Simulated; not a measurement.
An input (Kohn–Sham DFT with the PBE functional, run with PAW and 420 eV plane waves, no spin-orbit coupling):

Input:
```yaml
crystal:
  lattice:
    - [0.0508427814, 2.9732620727, 2.9732620727]
    - [2.9732620727, 0.0508427814, 2.9732620727]
    - [3.0241048542, 3.0241048542, 0]
  atoms:
    - { symbol: Al, position: [0.25, 0.25, 0.25] }
    - { symbol: Al, position: [0.75, 0.75, 0.75] }
    - { symbol: Pt, position: [0, 0, 0] }
basis: { ecutwfc: 420, ecutrho_ratio: 4, xc_grid: 2, fft_grid_basis: typed }
kpoints: { mp_grid: { grid: [17, 17, 17] } }
hamiltonian:
  xc: pbe
  dispersion: none
  pseudopotentials: { kind: paw }
scf: { occupations: { method: fermi_dirac, width: 0.1 }, convergence: { dr2_threshold: 0.0000000003 } }
relax: { f_tol: 0.005, max_steps: 50 }
output: { forces: true, stress: true }
checkpoint: { write: state.ck, write_every: 1000 }
```

Task: Which symmetry and how many k-points will the program report, and about how many plane waves at Γ?

Result: Space group Immm (ITA 71) with 8 operations, k-points 729 of 4913, and 1005 plane waves at Γ.

The cells carry an imposed strain or load. Whether these cells are dynamically stable was not tested. The final runs are not spin-polarised. The cell was made from Al₂Pt (space group Fm-3m, No. 225) by this change: tensor shear ε_xy = +1.71 %.
